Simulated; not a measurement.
## A short convergence ladder for LiMnTe2 (P3m1, 4 atoms in the cell)

```
CELL_PARAMETERS angstrom
      4.21948     0.00000     0.00000
     -2.10974     3.65417     0.00000
      0.00000     0.00000     7.17742
ATOMIC_POSITIONS crystal
  Li 0.00000 0.00000 0.79697
  Mn 0.33333 0.66667 0.34877
  Te 0.33333 0.66667 0.99730
  Te 0.66667 0.33333 0.50966
```
Moments meant for the start (each program seeds them in its own way; μB, in the order of the atoms Li Mn Te Te): 0.0 4.0 0.0 0.0.

Base method: LDA (PW92), default PAW files made with PBE (plane waves).

Base settings: basis.ecutwfc = 420 eV; kpoints.mp_grid.grid = 8 8 4; hamiltonian.xc = lda; hamiltonian.pseudopotentials = {kind: paw} (the program's default PAW files); magnetization.spin_polarized = true; scf.occupations.method = fermi_dirac; scf.occupations.width = 0.1 eV.

Core times come from one kind of shared machine, to one figure; runs under 30 s give none.

**The force threshold of a relaxation**

On LiMnTe2 (P3m1, 4 atoms in the cell): one atom moved by 0.15 angstrom.

In this ladder: relax = atoms.

The mesh stays at the base's, so the ladder's end is converged at best in this setting alone.

Only quantities that move along the ladder and can be compared are tabulated.

| relax.f_tol | free energy less the last step's (meV/atom) | largest force left (eV/Å) | relaxation steps | core time / last (rough) |
|---|---|---|---|---|
| 0.2 eV/Å | 0.57 | 0.0885 | 2 | 0.4 |
| 0.1 eV/Å | 0.57 | 0.0885 | 2 | 0.4 |
| 0.05 eV/Å | 0.01 | 0.0078 | 3 | 0.5 |
| 0.03 eV/Å | 0.01 | 0.0083 | 3 | 0.5 |
| 0.02 eV/Å | 0.01 | 0.0083 | 4 | 0.6 |
| 0.01 eV/Å | 0.01 | 0.0083 | 4 | 0.6 |
| 0.005 eV/Å | 0.00 | 0.0015 | 4 | 0.7 |
| 0.002 eV/Å | 0.00 | 0.0015 | 4 | 0.7 |
| 0.001 eV/Å | 0.00 | 0.0001 | 6 | 1 |

The largest force left should fall towards zero as the threshold tightens. At the last step it is 0.0001 eV/Å, so the atoms are relaxed there within the fixed cell.

Coarsest relax.f_tol that holds the free energy within 0.1 meV/atom of the last step, with all finer ones: 0.05 eV/Å; the step before is off by 0.57 meV/atom.

Two neighbours can agree and both be off: 0.2 eV/Å and 0.1 eV/Å differ by 0.00 meV/atom in the free energy, yet lie about 0.57 meV/atom from the last step.

On the base run: the starting cell comes from a database of computed structures (which also holds hypothetical and non-ambient phases and stackings), without a prior relaxation at this level. Its lattice was rescaled by up to half a per cent. With one magnetic atom in the cell only a parallel order is possible. In the base run, with a pressure of about -3 GPa the cell is away from its equilibrium volume at this level.

Keys are those of the program.
